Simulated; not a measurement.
free sheet of monolayer 1T ZrS2: Zr16S32, 3 atomic planes, area 188 Å², cell height 15.9 Å with vacuum; both faces free, started from the relaxed sheet, in-plane cell fixed at 1.000 times the relaxed lattice. Level of theory: PBE (plane waves, PAW). Mean temperature 309 K, 10.0 ps sampled after 4.3 ps of Langevin dynamics; k-points: Γ only; no spin polarisation or spin-orbit coupling.

A denser in-plane k-mesh moves the forces of one frame by 0.05 eV/Å rms. Bonds are counted up to S-Zr 3.08 Å; heights count from the centre of mass. The 4 × 4 cell leaves out longer bending waves, so the motion normal to the sheet holds for this cell size and would be larger in a wider one.

```csv
plane (from the bottom),atoms,start height (Å),mean height (Å),spread of site heights (Å),"rms motion, normal (Å)","rms motion, in plane (Å)",in-plane shift from the start (Å),coordination
1,S16,-1.45,-1.45,0.00,0.10,0.09,0.00,3.0
2,Zr16,0.00,___,___,___,___,___,___
3,S16,1.45,___,___,___,___,___,___
```

### Question
Some entries are withheld; supply them.

### Answer

- 3, mean height (Å): 1.45
- 3, spread of site heights (Å): 0.00
- 3, rms motion, normal (Å): 0.10
- 3, rms motion, in plane (Å): 0.09
- 3, in-plane shift from the start (Å): 0.00
- 3, coordination: 3.0
- 2, mean height (Å): 0.00
- 2, spread of site heights (Å): 0.00
- 2, rms motion, normal (Å): 0.16
- 2, rms motion, in plane (Å): 0.08
- 2, in-plane shift from the start (Å): 0.00
- 2, coordination: 6.0
